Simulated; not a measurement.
Consider the following.

End structure of a 2x2 cell of the 1x1 (100) surface of rock-salt ZrN (cut with top plane N + Zr), relaxed from a rattled start:

```
CELL_PARAMETERS angstrom
      6.49788     0.00000     0.00000
      0.00000     6.49788     0.00000
      0.00000     0.00000    26.00000
ATOMIC_POSITIONS crystal
  N  0.00000 0.00000 0.36606
  N  0.00000 0.50000 0.36606
  N  0.50000 0.00000 0.36606
  N  0.50000 0.50000 0.36606
  Zr 0.25000 0.25000 0.37177
  Zr 0.25000 0.75000 0.37177
  Zr 0.75000 0.25000 0.37177
  Zr 0.75000 0.75000 0.37177
  N  0.25000 0.25000 0.45426
  N  0.25000 0.75000 0.45426
  N  0.75000 0.25000 0.45426
  N  0.75000 0.75000 0.45426
  Zr 0.00000 0.00000 0.45700
  Zr 0.00000 0.50000 0.45700
  Zr 0.50000 0.00000 0.45700
  Zr 0.50000 0.50000 0.45700
  N  0.99995 0.99986 0.54574
  N  0.99994 0.49988 0.54574
  N  0.49996 0.99986 0.54575
  N  0.49998 0.49988 0.54575
  Zr 0.24995 0.24988 0.54296
  Zr 0.24993 0.74986 0.54296
  Zr 0.74996 0.24989 0.54295
  Zr 0.74996 0.74986 0.54296
  N  0.24992 0.24978 0.63393
  N  0.24992 0.74979 0.63393
  N  0.74991 0.24978 0.63392
  N  0.74991 0.74978 0.63393
  Zr 0.99995 0.99981 0.62820
  Zr 0.99990 0.49980 0.62821
  Zr 0.49993 0.99978 0.62820
  Zr 0.49991 0.49980 0.62821
```

Set-up: 32 atoms, 7.0 Å thick at the start (thin: gaps and levels are the slab's own); mesh 5x5x1; 0.1 eV smearing; dipole correction on; 16 atoms held, the rest relaxed; no spin, no spin-orbit, no U.

Q: Give the work function of the top face at the level PBE.

A: 2.20 eV
